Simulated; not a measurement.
## CsPbCl3: response to strain

Consider CsPbCl$_{3}$ in the cubic perovskite structure (space group Pm-3m, No. 221; a = 5.619 Å). Axes: x, y, z lie along the cube axes.

Strains are applied to the cell and any free atomic positions relax; under biaxial strain the out-of-plane vector relaxes too.

Level of theory: PBEsol (PAW, no spin-orbit coupling).

Notes on the quantities. energy relative to the base: free energy F; in-plane stress: mean in-plane stress (compression positive).

```tsv
variant	hole mass	energy relative to the base	out-of-plane strain	in-plane stress	band gap
base	0.17 mₑ (at R)	0 meV/atom	–	–	1.83 eV
biaxial strain −2.50 %, plane normal [111], relaxed out of plane	0.16 mₑ along k, 0.17 mₑ across (at R)	?	?	?	?
biaxial strain −2.00 %, plane normal [111], relaxed out of plane	0.16 mₑ along k, 0.17 mₑ across (at R)	+2.0 meV/atom	+2.86 %	+0.4 GPa	1.72 eV
biaxial strain −1.50 %, plane normal [111], relaxed out of plane	0.16 mₑ along k, 0.17 mₑ across (at R)	+1.1 meV/atom	+2.11 %	+0.3 GPa	1.75 eV
biaxial strain −1.00 %, plane normal [111], relaxed out of plane	–	+0.5 meV/atom	+1.40 %	+0.2 GPa	1.77 eV
biaxial strain −0.50 %, plane normal [111], relaxed out of plane	0.17 mₑ (at R)	+0.1 meV/atom	+0.70 %	+0.1 GPa	1.80 eV
```

### Question
Fill in the withheld entries from the trend.

### Answer

- biaxial strain −2.50 %, plane normal [111], relaxed out of plane, energy relative to the base: +3.1 meV/atom
- biaxial strain −2.50 %, plane normal [111], relaxed out of plane, out-of-plane strain: +3.59 %
- biaxial strain −2.50 %, plane normal [111], relaxed out of plane, in-plane stress: +0.6 GPa
- biaxial strain −2.50 %, plane normal [111], relaxed out of plane, band gap: 1.69 eV

Spin-orbit coupling, missing from the scalar runs, can matter with Pb. Masses are band curvatures over ±0.01 Å⁻¹ around the edge. Along k means along the line from Γ to the band edge. Whether these cells are dynamically stable was not tested. Many cubic perovskites are stable only at high temperature; tilts and polar distortions were not tested. This is not the structure that CsPbCl3 has at room temperature and ambient pressure.
